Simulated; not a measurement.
# How well does each level of theory give the enthalpy of formation of Si2N2O (Cmc2₁, No. 36)?

Reference value: -1.964 eV/atom (measured, 298 K, copied from a table, unchecked, not corrected to a static lattice; as tabulated in NASA TM-4513).

### Question
What do LDA, PBE, PBEsol, PBE-D4, HSE06 give, and how far is each from the reference?

### Answer

```csv
level (code),value (eV/atom),difference (eV/atom)
LDA,-1.966,-0.002
PBE,-1.606,+0.358
PBEsol,-1.731,+0.233
PBE-D4,-1.697,+0.267
HSE06,-1.738,+0.226
```

Closest of these to the reference: LDA (-0.002 eV/atom). PBE (+0.358 eV/atom) lies farthest from it. Of these only LDA lands within 0.1 eV/atom.

The reference has no zero-point or thermal correction, while the calculations are for a static lattice, so the differences are not the levels' errors alone. A second code gives enthalpies about 0.08 eV per N atom lower, so LDA's near-exact match is partly chance.  Values are at the level's own equilibrium cell; HSE06 at the PBEsol cell. The program's density-functional and Hartree–Fock values are scalar-relativistic unless marked +SOC, with PAW data made under PBE.

Differences are worked out from the printed values.

The program is a quantum-chemistry and plane-wave code.
